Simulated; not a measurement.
## Response to strain in MnSi

The reference is MnSi (space group P2_13, No. 198; a = 4.5182 Å; ferromagnetic). Axes: x, y, z lie along the cube axes.

Strains are applied to the cell and any free atomic positions relax; under biaxial strain the out-of-plane vector relaxes too.

All numbers come from PBE (PAW, without spin-orbit coupling), earlier PAW set.

Notes on the quantities. pressure: mean of the normal stresses, compression positive; energy relative to the base: free energy F.

```tsv
variant	pressure	energy relative to the base	volume per atom	largest site moment
base	0.0 GPa	0 meV/atom	11.53 Å³	0.98 μB
biaxial strain −4.44 %, plane normal [001], relaxed out of plane	14.8 GPa	(withheld)	10.85 Å³	0.79 μB
biaxial strain −0.88 %, plane normal [001], relaxed out of plane	2.7 GPa	+2.5 meV/atom	11.39 Å³	0.97 μB
biaxial strain −0.57 %, plane normal [001], relaxed out of plane	1.7 GPa	+1.0 meV/atom	11.44 Å³	0.97 μB
biaxial strain +4.18 %, plane normal [001], relaxed out of plane	-10.1 GPa	+50 meV/atom	12.24 Å³	1.02 μB
biaxial strain +0.61 %, plane normal [110], relaxed out of plane	-1.8 GPa	+1.2 meV/atom	11.63 Å³	1.00 μB
biaxial strain +0.75 %, plane normal [111], relaxed out of plane	-2.2 GPa	(withheld)	11.65 Å³	1.00 μB
isotropic strain −1.43 %	9.7 GPa	+14 meV/atom	11.04 Å³	0.91 μB
isotropic strain +5.15 %	-16.3 GPa	+132 meV/atom	13.40 Å³	2.03 μB
```

### Question
Complete the table.

### Answer

- biaxial strain −4.44 %, plane normal [001], relaxed out of plane, energy relative to the base: +68 meV/atom
- biaxial strain +0.75 %, plane normal [111], relaxed out of plane, energy relative to the base: +1.8 meV/atom

Other magnetic orders, which the real material may have, were not ruled out. Without a gap, meshes like the base's 10×10×10 leave anisotropic stresses uncertain by several tenths of a GPa, and small strain energies with them. Stability against distortions was not tested.
